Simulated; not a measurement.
Results of PBE0 (plane waves, PAW) for antifluorite Li₂S.

Settings: plane-wave cutoff 460 eV, 8×8×8 k mesh, Fermi–Dirac smearing 0.01 eV, scalar-relativistic PAW data made under PBE.

Cell (relaxed at this level):

Li$_{2}$S is taken in the cubic space group Fm-3m (No. 225), the anti-fluorite structure, Pearson symbol cF12. Conventional cell: a = b = c = 5.673 Å, α = β = γ = 90.00°. Li on 8c has 4 S at 2.456 Å (tetrahedral). S on 4a has 8 Li at 2.456 Å (cubic). (Neighbours: up to the widest gap in distance over summed covalent radii, below 1.35, at either atom; cation-cation and far metal-metal contacts left out.)
(The calculation used a cell of 3 atoms; values per cell refer to that cell.)

What does this level give for the bulk modulus, band gap, smallest direct gap on the k points sampled and pressure derivative B′ of the bulk modulus?


* **bulk modulus**: 43.2 GPa
* **band gap**: 5.02 eV (on the SCF k mesh) (indirect)
* **smallest direct gap on the k points sampled**: 6.08 eV
* **pressure derivative B′ of the bulk modulus**: 3.9

Computed values are for the static lattice.
